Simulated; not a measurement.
# WSe2: shear stress against shear

WSe2 (2H layered, P6_3/mmc, 19.843 Å³/atom and stress up to 0.01 GPa in the relaxed cell, c along z) under an engineering shear γ in the xz plane. PBE-D3(BJ) in a plane-wave DFT program (PAW, default set), 420 eV, 12×12×3 Γ-centred mesh, Fermi-Dirac smearing 0.05 eV; ions are relaxed, or left where forces stay under 0.02 eV/Å, within the symmetry of each cell. Stress is positive for a compressed cell.

Here s stands for strain and y for shear stress.

```
strain (%)  shear stress (GPa)
----------  ------------------
0.00                      0.00
0.66                     -0.15
1.34                     -0.32
2.00                     -0.46
4.00                         ?
```

**Question.** Using a straight line, estimate the missing y at s = 4.00 from the other rows, showing the fit.

**Answer.** Means: s 1.0000, y -0.232. About the means, the sum of products is -0.51780 and the sum of squares of s is 2.2312; the slope is their ratio. Least squares gives y = 0.000 - 0.2321·s. Residuals (row less fit): 0.000, 0.003, -0.009, 0.004; standard error 0.007 (degrees of freedom: 2). The slope gives the elastic constant C44 = 23.2 ± 0.5 GPa (± standard error of the fit, which holds the terms cut off). At the withheld row, y = 0.000 - 0.2321 × 4.00 = -0.928 GPa. The calculation gives -0.86 GPa, 0.068 GPa above the prediction (7.9 % of the range of y in the table). The row lies outside the fitted rows, so this is an extrapolation. From the scatter of the fitted rows alone, a prediction at this place has a standard error of 0.017 GPa, so the miss is 4.0 times that.

A polynomial of degree 3 through the 6 other runs of the series gives -0.86 there, so most of the miss is curvature that the fit leaves out. Spin-orbit coupling is left out, which can shift these values for the heavy elements here. Rows are the converged runs of the series near zero and its far end, less any whose ions stayed unrelaxed beside relaxed ones; series whose fitted rows scatter by over a few per cent of the range, as at a crossing or softening among them, aren't shown in this form. Most that stay on the fit to the last digits aren't either.
